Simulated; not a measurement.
Unnamed-code run on Os (P-3m1, 2 atoms in the cell): self-consistent single point

Level of theory: PBE (plane waves, PAW; the unnamed code).

The input file:

Unnamed-code input:
```yaml
# Os
crystal:
  lattice:
    - [1.358175, -2.352428, 0.000000]
    - [1.358175, 2.352428, 0.000000]
    - [0.000000, 0.000000, 4.298400]
  atoms:
    - { symbol: Os, position_ang: [1.358175, 0.784144, 1.124599] }
    - { symbol: Os, position_ang: [1.358175, -0.784144, 3.223800] }
basis:
  ecutwfc: 420.0 eV
kpoints:
  mp_grid: { grid: [14, 14, 8] }
hamiltonian:
  xc: pbe
  pseudopotentials: { kind: paw }
scf:
  occupations: { method: fermi_dirac, width: 0.1 eV }
output:
  forces: true
  eigenvalues: true
  stress: true
```

Log, with long lists cut:

```
WARN the atoms were moved onto the symmetric positions of the space group found under crystal.symmetry.tolerance 1.0e-5 (fractional …
WARN dft: RAYON_NUM_THREADS=1 ignored (pool sized by the plan → 1); use --threads N
Pseudopotentials: kind: paw
Pseudopotential: Os, paw, valence charge 16
Crystal: 2 atoms, lattice volume = 27.467 Å³
Basis set: ecut = 420 eV, 537 PW (Γ), exchange–correlation on 40×40×60 points (8 copies of the dense FFT grid, shifted against one another)
Bands: 20, of which v1, the nominal top of the filled ones, is band 16 counted from 1 (15 counted from 0)
Symmetry: 12 space group operations
Space group: P-3m1 (ITA 164), of the structure as read, at distance tolerance 3.0e-5 Å
k-points: 168 of 1568
Initial density: superposition of atomic densities (neutral atoms: chi_scale 0, normalization atom), corrected by the library's trained network
Initial wavefunctions: pseudopotential atomic-orbital guess
Eigensolver: davidson
Functional: x = pbe(κ = 0.804, μ = 0.2195149727645171), c = pbe(β = 0.06672455060314922)
SCF iter   1: F=—  HF=-22769.029233 eV  |F-HF|=—  |Δ(HF+E_count)|=         —  Δρ=9.34e-3  dr2=8.42e-3  ethr=1.77e-3  ⟨swp⟩=4.7  Hψ=13106  notcnv=0
all-band conjugate gradients solve this SCF's bands
preconditioner: auto → none
SCF iter   2: F=—  HF=-22769.032218 eV  |F-HF|=—  |Δ(HF+E_count)|=   2.99e-3  Δρ=5.47e-3  dr2=2.87e-3  ethr=2.63e-5  ⟨swp⟩=1.9  Hψ=5754  notcnv=0
SCF iter   3: F=—  HF=-22769.033623 eV  |F-HF|=—  |Δ(HF+E_count)|=   1.40e-3  Δρ=2.52e-4  dr2=1.08e-5  ethr=8.97e-6  ⟨swp⟩=2.0  Hψ=4725  notcnv=0
SCF iter   4: F=—  HF=-22769.033632 eV  |F-HF|=—  |Δ(HF+E_count)|=   9.64e-6  Δρ=9.35e-5  dr2=6.35e-6  ethr=3.38e-8  ⟨swp⟩=2.7  Hψ=5865  notcnv=0
SCF iter   5: F=—  HF=-22769.033631 eV  |F-HF|=—  |Δ(HF+E_count)|=   1.16e-6  Δρ=4.87e-5  dr2=1.75e-6  ethr=1.98e-8  ⟨swp⟩=2.0  Hψ=4832  notcnv=0
SCF iter   6: F=—  HF=-22769.033631 eV  |F-HF|=—  |Δ(HF+E_count)|=   3.99e-7  Δρ=1.33e-5  dr2=1.16e-7  ethr=5.48e-9  ⟨swp⟩=2.0  Hψ=4669  notcnv=0
SCF iter   7: F=-22769.033631 eV  HF=-22769.033631 eV  |F-HF|=1.83e-9  |Δ(HF+E_count)|=   2.56e-8  Δρ=2.13e-6  dr2=2.28e-9  ethr=3.13e-10  ⟨swp⟩=4.0  Hψ=10511  notcnv=0
SCF 1 converged in 7 iterations: F = -22769.033631 eV  dr2 = 2.28e-9
SCF converged after 7 iterations
Free energy (F): -22769.033631 eV
Harris-Foulkes:  -22769.033631 eV  (|F-HF|=1.83e-9)
Internal energy: -22768.990879 eV  (E = F + TS)
E sigma→0 (E₀):  -22769.012255 eV
Entropy (-TS):   -0.042752 eV (-21.376 meV/atom)
Fermi energy:    26.628571 eV
--- Per-component energies (eV) ---
  E_band       = -113.162937
  E_kinetic    = 1126.857485
  E_local      = -1533.652790  (includes V_loc(G=0)·N_el)
  E_nonlocal   = -3.308232
  E_hartree    = 643.189666
  E_xc         = -534.779228
  E_vxc        = -569.974436  (∫ρ·V_xc dr)
  E_paw        = -18023.993385  (= ΣΔE_a)
  E_vpaw       = -419.464019  (= ΣTr[D̂ρ^β])
  E_aug_tail   = -0.000150  (compensation charges beyond the density's cutoff)
  E_ewald      = -4443.304243
  E_smearing   = -0.042752  (= −TS)
  E_closure    = 0.000000  (closes the sum)
  Σ components = -22769.033631   (vs F -22769.033631, Δ=0.00e0)
--- Forces (eV/Å), atoms counted from 1 ---
  atom   1  Os    -0.00000000     0.00000000    -0.96655446
  atom   2  Os     0.00000000     0.00000000     0.96655446
  max |Σ_I F_I| component: 1.11e-16 eV/Å
--- Stress (GPa, compression-positive) ---
       17.679522      -0.000000       0.000000
       -0.000000      17.679522       0.000000
        0.000000       0.000000      17.799608
  P = ⅓ Tr σ = 17.7196 GPa (177.196 kbar)
  The stress holds the Pulay correction. Without it, at fixed plane waves, as pw.x and ABINIT print it: P = 17.6211 GPa
--- Band table (eV; the first three rows and the last of 168) ---
  k-point 0: bands = ["-60.0310", "-59.9025", "-20.1022", "-19.0988", "-19.0988", "-18.9076", "-18.9076", "-18.8510", "15.4821", "18.6054", "23.4385", "23.4385", "23.6984", "24.2655", "24.2655", "25.0498", "25.0498", "26.6207", "28.3509", "28.3509"]
  k-point 1: bands = ["-60.0264", "-59.9072", "-20.0582", "-19.0919", "-19.0919", "-18.9146", "-18.9146", "-18.9010", "15.6815", "18.6340", "23.3220", "23.3220", "23.5792", "24.1529", "24.1529", "25.3281", "25.3281", "25.9945", "28.3772", "28.3772"]
  k-point 2: bands = ["-60.0132", "-59.9206", "-19.9322", "-19.0723", "-19.0723", "-19.0411", "-18.9346", "-18.9346", "16.2492", "18.6640", "23.1598", "23.1598", "23.2677", "23.8553", "23.8553", "24.6933", "25.9871", "25.9871", "28.3524", "28.3524"]
  k-point 167: bands = ["-59.8966", "-59.8945", "-19.8594", "-19.8579", "-19.5766", "-19.5085", "-19.0759", "-19.0700", "20.4394", "20.4782", "21.4371", "21.7873", "23.0387", "23.0918", "25.0130", "25.4329", "28.3334", "28.3567", "34.6072", "34.7060"]
```

The run converged in 7 iterations.

The starting cell has typed, rounded lattice constants, without a prior relaxation at this level. Its lattice was rescaled by up to half a per cent. One atom was moved a little off its site on purpose. Spin-orbit coupling is off. Spin polarisation is off. With a pressure of about 18 GPa the cell is away from its equilibrium volume at this level. The unnamed code's pressure includes its estimate of the finite-basis (Pulay) stress.
